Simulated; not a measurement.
HfS3 (P2₁/m, No. 11, 8 atoms in the cell) was calculated with HSE06+SOC (PAW).

Numerical settings: plane-wave cutoff 460 eV, 4×6×2 k mesh (along the axes of the cell as run), Fermi–Dirac smearing 0.01 eV, PAW data made under PBE.

Cell (relaxed with PBEsol):

Space group P2₁/m (No. 11); a = 5.0385 Å, b = 3.5674 Å, c = 9.0822 Å, α = 90.00°, β = 97.14°, γ = 90.00°

```
atom  site  symmetry       x       y       z
----  ----  --------  ------  ------  ------
Hf      2e         m  0.7158  0.2500  0.3474
S       2e         m  0.1149  0.2500  0.8234
S       2e         m  0.2380  0.2500  0.4467
S       2e         m  0.4699  0.7500  0.1763
```

Q: What does this level give for the band gap, smallest direct gap on the k points sampled and direct gap at Γ?

A: 
* **band gap**: 1.88 eV (indirect)
* **smallest direct gap on the k points sampled**: 1.97 eV
* **direct gap at Γ**: 2.00 eV

Note: cell and atoms aren't relaxed at this level (largest force component 0.39 eV/Å, pressure 2.3 GPa); the cell has widely spaced layers and the level no dispersion term, so their spacing and the moduli can rest on weak binding.

Computed values are for the static lattice.

It cost about 60 core-minutes (a rough figure) of CPU time.

The program is a code for electronic structure.
